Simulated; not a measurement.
SiS2: response to strain

The reference is SiS2 (space group Ibam, No. 72; a = 5.803 Å, b = 9.892 Å, c = 5.546 Å; made of chains). Axes: x, y, z lie along a, b, c of the conventional cell.

Strains are applied to the cell and any free atomic positions relax; under biaxial strain the out-of-plane vector relaxes too.

Computed with r2SCAN, without spin-orbit coupling.

```json
[
 {"case": "base", "band gap": "3.31 eV", "out-of-plane strain": "–", "width of the top valence band": "0.83 eV", "smallest direct gap": "3.61 eV"},
 {"case": "biaxial strain −0.55 %, plane normal [001], relaxed out of plane", "band gap": "3.29 eV", "out-of-plane strain": "+0.01 %", "width of the top valence band": "0.84 eV", "smallest direct gap": "3.59 eV"},
 {"case": "biaxial strain +0.47 %, plane normal [001], relaxed out of plane", "band gap": "3.32 eV", "out-of-plane strain": "-0.01 %", "width of the top valence band": "0.83 eV", "smallest direct gap": "3.62 eV"},
 {"case": "biaxial strain +1.08 %, plane normal [001], relaxed out of plane", "band gap": "3.33 eV", "out-of-plane strain": "-0.02 %", "width of the top valence band": "0.83 eV", "smallest direct gap": "3.64 eV"},
 {"case": "biaxial strain +1.59 %, plane normal [001], relaxed out of plane", "band gap": "3.35 eV", "out-of-plane strain": "-0.02 %", "width of the top valence band": "0.84 eV", "smallest direct gap": "3.66 eV"},
 {"case": "biaxial strain +2.39 %, plane normal [001], relaxed out of plane", "band gap": "3.37 eV", "out-of-plane strain": "-0.03 %", "width of the top valence band": "0.84 eV", "smallest direct gap": "3.68 eV"},
 {"case": "biaxial strain +3.28 %, plane normal [001], relaxed out of plane", "band gap": "3.39 eV", "out-of-plane strain": "-0.03 %", "width of the top valence band": "0.84 eV", "smallest direct gap": "3.71 eV"},
 {"case": "biaxial strain +3.54 %, plane normal [001], relaxed out of plane", "band gap": "?", "out-of-plane strain": "?", "width of the top valence band": "0.84 eV", "smallest direct gap": "?"},
 {"case": "isotropic strain +1.22 %", "band gap": "3.36 eV", "out-of-plane strain": "–", "width of the top valence band": "0.80 eV", "smallest direct gap": "3.66 eV"}
]
```

Q: Fill in the withheld entries from the trend.

A: 
- biaxial strain +3.54 %, plane normal [001], relaxed out of plane, band gap: 3.40 eV
- biaxial strain +3.54 %, plane normal [001], relaxed out of plane, out-of-plane strain: -0.04 %
- biaxial strain +3.54 %, plane normal [001], relaxed out of plane, smallest direct gap: 3.72 eV

A biaxial case was relaxed in a doubled cell and then solved in the primitive one. No phonon test of stability was made. No dispersion term is included, though the crystal is made of layers, chains or molecules, so its spacings can come out too wide.
